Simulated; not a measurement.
The complex Cu vacancy + C interstitial in fcc Cu (the Cu site; off centre in the vacancy) and its isolated parts, neutral cells.

The numbers are results of PBE, PAW (plane waves to 420 eV), not measurements. Cell and caveats: 32-site cell; 6×6×6 shifted k-points; no Hubbard U; not converged in cell size; the relaxation kept the symmetry of the starting site.

| defect | charge | E_f, elements as references (eV) |
|---|---|---|
| Cu vacancy | 0 | 1.11 |
| C interstitial | 0 | 2.77 |

Question: Is the complex bound, by how much, and in which charge state?

Answer: The complex has charge 0 and E_f = 3.65 eV: 1.11 + 2.77 − (3.65) = 0.23 eV, bound.
